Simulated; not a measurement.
Take Si in the diamond structure (space group Fd-3m, No. 227) as the base.

```
Si
1.0
    0.00000     2.73515     2.73515
    2.73515     0.00000     2.73515
    2.73515     2.73515     0.00000
Si
2
Direct
  0.00000   0.00000   0.00000
  0.25000   0.25000   0.25000
```

Cartesian axes are those of the cell as printed.

Method: DFT with PBE, PAW potentials and a 420 eV plane-wave cutoff, no spin-orbit coupling.

Before the change:

- Valence-band top at Γ = 0.00, 0.00, 0.00 eV
- Band gap = 0.61 eV
- Shortest interatomic distance = 2.369 Å

One thing is altered: uniaxial strain ε_zz = +1.50 %, all other strain components held at zero, atoms relaxed at fixed cell.

### Question
Estimate the effect on the valence-band top at Γ.

### Answer
The valence-band top at Γ (three highest levels, from the VBM) changes from 0.00, 0.00, 0.00 eV to 0.00, 0.00, -0.11 eV.

### Question
How does this affect the band gap?

### Answer
The band gap drops by 0.05 eV to 0.56 eV.

### Question
What does the calculation give for the stress after the change?

### Answer
The stress (xx, yy, zz, yz, xz, xy; compression positive) amounts to (-0.80, -0.80, -2.26, 0.00, 0.00, 0.00) GPa.

### Question
What happens to the shortest interatomic distance?

### Answer
The shortest interatomic distance increases by 0.012 Å (2.369 Å → 2.381 Å).

No phonon test of stability was made.
